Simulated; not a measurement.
Start from CdS in the zinc blende structure (space group F-43m, No. 216; a = 5.8243 Å). Axes: x, y, z lie along the cube axes.

The values are results of PBEsol, without spin-orbit coupling, not measurements.

For the base:

| Property | Result |
|---|---|
| Band gap | 1.01 eV |

Now apply this change: biaxial strain +4.19 %, plane normal [001], relaxed out of plane (Cartesian); in-plane vectors clamped, the third vector and the atoms free.

Question: Predict the new in-plane stress.

Answer: The mean in-plane stress (compression positive) comes out as -1.8 GPa.

Question: How does this affect the ratio −ε⊥/ε∥?

Answer: The ratio −ε⊥/ε∥ amounts to 1.56.

Question: Estimate the effect on the band gap.

Answer: The band gap decreases by 0.22 eV (1.01 eV → 0.79 eV).

No phonon test of stability was made.
